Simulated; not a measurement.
wurtzite GaAs, (10-10) cell (GaAs held in this type, which need not be the stable form), on its own PBE lattice.

```
CELL_PARAMETERS angstrom
      4.05029     0.00000     0.00000
      0.00000     6.67414     0.00000
      0.00000     0.00000     7.01270
ATOMIC_POSITIONS crystal
  Ga 0.00000 0.00093 0.99997
  As 0.00000 0.37507 0.00007
  Ga 0.50000 0.50093 0.16669
  As 0.50000 0.87507 0.16660
  Ga 0.50000 0.00093 0.49997
  As 0.50000 0.37507 0.50007
  Ga 0.00000 0.50093 0.66669
  As 0.00000 0.87507 0.66660
```

Methods: HSE06 (plane waves to 420 eV, PAW); HSE06 with spin-orbit coupling (plane waves to 420 eV, PAW). Geometries and values that name no level are of the first. Values not marked SOC have no spin–orbit coupling. Its k-point mesh 5×3×3, Fermi–Dirac width 0.01 eV. HSE06 ran on meshes of its own (5×3×3, 4×3×3); its edges and gaps are taken over the mesh and over extra points off it, mostly where PBE has its edges.

All levels ran on one geometry.

```csv
level,mesh,gap (eV),valence edge over the mean potential (eV),conduction edge (eV)
HSE06,5×3×3,1.01,1.30,2.31
HSE06+SOC,4×3×3,0.90,1.41,2.31
```
